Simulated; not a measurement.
Consider the energy of one form of C over another. The value is E(A) − E(B), in meV per atom.

A: C (fcc, Fm-3m), 1 atom in the cell; this is a structure built by hand that this text hasn't matched to a measured one, k-point mesh 16×16×16 on the run's own vectors.
```xyz
1
Lattice="0.0000 1.6179 1.6179 1.6179 0.0000 1.6179 1.6179 1.6179 0.0000" Properties=species:S:1:pos:R:3 pbc="T T T"
C      0.0000     0.0000     0.0000
```

B: C (graphite, P6₃/mmc), 4 atoms in the cell, k-point mesh 18×18×6 on the run's own vectors.
```yaml
crystal:
  lattice:
    - [2.46499, 0.00000, 0.00000]
    - [-1.23250, 2.13474, 0.00000]
    - [0.00000, 0.00000, 6.74191]
  atoms:
    - { symbol: C, position: [0.00000, 0.00000, 0.25000] }
    - { symbol: C, position: [0.00000, 0.00000, 0.75000] }
    - { symbol: C, position: [0.33333, 0.66667, 0.25000] }
    - { symbol: C, position: [0.66667, 0.33333, 0.75000] }
```

All numbers come from an electronic-structure code, plane waves with PAW, the program's default PAW set, cutoff 420 eV, 500 eV for r2SCAN. The structures are at rest with PBE+D3(BJ); other levels are single points on them. Neutral cells; Fermi-Dirac smearing of at most 0.05 eV in the solids, energies taken to zero width. The lattices are those relaxed with PBE+D3(BJ), so at other levels the solids can be strained, which adds to the spread. A dispersion term (D3(BJ), or D4 for r2SCAN) was computed beside these levels and is taken off wherever the name lacks it. No zero-point or thermal terms. No phonons were computed, so the higher form may be unstable once its symmetry is let go.

Q: Predict the value from r2SCAN.

A: 4884 meV/atom for A less B, so C (graphite, P6₃/mmc) (B) lies lower.

Q: List the value at the remaining levels and say how far they part.

A: 
| Method | value (meV/atom) | less r2SCAN |
|---|---|---|
| PBE | 4628 | -256 |

The levels span 256 meV/atom, from PBE (4628) to r2SCAN (4884).
